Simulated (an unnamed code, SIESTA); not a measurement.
## LiNiS2 (P2/c, 8 atoms in the cell) computed with different codes at matched settings

Relaxation of cell and atoms.

```
LiNiS2
1.0
    5.77262     0.00000     0.00000
    0.00000     3.43378     0.00000
   -0.00829     0.00000     5.94827
Li Ni S
2 2 4
Cartesian
  2.88010   0.88540   4.46120
  2.88424   2.54838   1.48707
 -0.00207   2.56242   1.48707
 -0.00621   0.87136   4.46120
  1.21634   0.84701   2.49048
  4.54799   2.58677   3.45779
  4.55213   0.84701   0.48365
  1.21220   2.58677   5.46461
```

Shared settings, as the unnamed code writes them: kpoints.mp_grid.grid = 4 7 4; scf.occupations.method = gaussian; scf.occupations.width = 0.136 eV. Potentials and cutoffs stand in the table.

```json
[
 {"code": "unnamed code", "model": "PBEsol, PAW files made with PBE", "final volume (Å³/atom)": "14.03", "cutoff": "420 eV"},
 {"code": "SIESTA", "model": "GGA PBEsol, numerical atomic orbitals TZP, PseudoDojo PBEsol standard norm-conserving potentials (rewritten from UPF to PSML)", "final volume (Å³/atom)": "14.03", "cutoff": "grid 300 Ry"}
]
```

Spin polarisation is off in both runs, so a magnetic state, if there is one, cannot be reached.

The spread over the programs that give each value: final volume within about 0.01 Å³/atom. The cell's shape agrees less well: a, b and c end at 5.68, 3.38 and 5.85 Å in the unnamed code and at 5.63, 3.39 and 5.88 Å in SIESTA, and these differences largely cancel in the volume.

SIESTA uses small atom-centred bases, whose incompleteness enters pressures, forces and empty levels differently from a plane-wave cutoff. The programs treat the finite-basis stress differently while the cell relaxes: the unnamed code adds an estimate of it.

The starting cell comes from a database of computed structures (which also holds hypothetical and non-ambient phases and stackings), without a prior relaxation at this level. Its lattice was rescaled by a random factor within 2.5 % of one.

Keys are those of the unnamed code.
